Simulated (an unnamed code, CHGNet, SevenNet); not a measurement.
# Equilibrium lattice constant a of Ca2ZnN2 (I4/mmm, No. 139) at several levels of theory

No measured value is used here.

```json
[
 {"level (code)": "CHGNet 0.3.0", "value (Å)": "3.587"},
 {"level (code)": "CHGNet-r²SCAN", "value (Å)": "3.570"},
 {"level (code)": "SevenNet-0", "value (Å)": "3.607"},
 {"level (code)": "PBE (unnamed code)", "value (Å)": "…"},
 {"level (code)": "PBEsol (unnamed code)", "value (Å)": "…"},
 {"level (code)": "r²SCAN (unnamed code)", "value (Å)": "3.572"}
]
```

Task: Complete the blanks.

Result: 
- PBE (unnamed code), value (Å): 3.595
- PBEsol (unnamed code), value (Å): 3.545

Cutoffs differ between the levels. The unnamed code's density-functional and Hartree–Fock values are scalar-relativistic unless marked +SOC, with PAW data made under PBE.

Machine-learned potentials (CHGNet 0.3.0, CHGNet-r²SCAN, SevenNet-0) are trained on DFT data: a solid inside that data is no test of them.
